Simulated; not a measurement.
The parent structure is ZrN in the rock salt structure (space group Fm-3m, No. 225; a = 4.586 Å).

Computed with r2SCAN (PAW; 500 eV plane waves; spin-orbit coupling left out), earlier PAW set.

Before the change:

```
Property               Value
-------------------  -------
Lattice parameter a  4.586 Å
```

Perturbation: every Zr is replaced by Y; the structure is relaxed again.

How does this affect the electron mass and lattice parameter a?

The electron mass comes out as 1.3 mₑ along k, 0.15 mₑ across (at X); the lattice parameter a rises by 0.3092 Å, from 4.586 Å to 4.896 Å.

The levels and masses belong to the bands next to the band gap. Masses are band curvatures over ±0.01 Å⁻¹ around the edge. Along k means along the line from Γ to the band edge. No phonon test of stability was made. All final runs are without spin polarisation. An odd electron count without spin: ZrN.
